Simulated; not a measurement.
## MoSe₂ (R3m, No. 160, 3 atoms in the cell; start mp-7581; a measured phase of this formula has another space group)

Calculation: PBEsol (PAW).

Settings: plane-wave cutoff 520 eV, 12×12×12 k mesh, Fermi–Dirac smearing 0.01 eV, no spin polarisation, scalar-relativistic PAW data made under PBE.

Cell (relaxed at this level):

Space group R3m, hexagonal axes (No. 160); a = 3.272 Å, b = 3.272 Å, c = 19.701 Å, α = 90.00°, β = 90.00°, γ = 120.00°

```
atom  site  symmetry       x       y       z
----  ----  --------  ------  ------  ------
Mo      3a        3m  0.0000  0.0000  0.6668
Se      3a        3m  0.0000  0.0000  0.4178
Se      3a        3m  0.0000  0.0000  0.2490
```
(The calculation used a cell of 3 atoms; values per cell refer to that cell.)

For MoSe₂ (R3m, No. 160, 3 atoms in the cell; start mp-7581; a measured phase of this formula has another space group), the band gap is 0.96 eV (on the SCF k mesh) and the Γ–Γ gap is 3.50 eV.

Note: the relaxation could not lower the start's symmetry, so the cell can be a saddle point above a distorted one; the cell has widely spaced layers and the level no dispersion term, so their spacing and the moduli can rest on weak binding.

Spin–orbit coupling is not included.

Computed values are for the static lattice.

Cost on a shared machine: roughly 6 core-minutes.

A start named mp-… is a Materials Project structure, which need not be a measured phase.
